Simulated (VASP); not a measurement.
CaF2: energy against the displacement of an atom

CaF2 (fluorite, Fm-3m, 13.323 Å³/atom and stress up to 0.11 GPa in the relaxed cell, cube axes along x, y and z) under a displacement u of the F atom at (4.071, 4.071, 4.071) Å, one of the 3 atoms in the cell, and of all its periodic images, along (0, 0, 1). PBEsol in VASP (plane waves, PAW), 600 eV, 10×10×10 Γ-centred mesh, Gaussian smearing 0.05 eV; the cell and the other atoms are held.

Here q stands for square of the displacement and y for E less E0.

```csv
square of the displacement (Å²),E less E0 (meV/cell)
0.0000,0.0
0.0004,0.9
0.0016,3.8
0.0049,11.6
0.0324,?
```

Q: Using a straight line, estimate the missing y at q = 0.0324 from the other rows, showing the fit.

A: Means: q 0.0017250, y 4.08. About the means, the sum of products is 0.035162 and the sum of squares of q is 1.4827e-5; the slope is their ratio. Least squares gives y = -0.02 + 2371·q. Residuals (row less fit): 0.02, -0.03, 0.03, 0.00; standard error 0.03 (degrees of freedom: 2). By symmetry the energy is the same for u and −u. Twice the slope is the force constant of this zone-centre displacement, 4.74 ± 0.02 eV/Å². At the withheld row, y = -0.02 + 2371 × 0.0324 = 76.80 meV/cell. The calculation gives 77.7 meV/cell, 0.90 meV/cell above the prediction (1.2 % of the range of y in the table). The row lies outside the fitted rows, so this is an extrapolation. The scatter of the fitted rows lies at the last printed digit.

A polynomial of degree 2 through the 6 other runs of the series gives 77.7 there, so most of the miss is curvature that the fit leaves out. Rows are the converged runs of the series near zero and its far end, less any whose ions stayed unrelaxed beside relaxed ones; series whose fitted rows scatter by over a few per cent of the range, as at a crossing or softening among them, aren't shown in this form. Most that stay on the fit to the last digits aren't either.
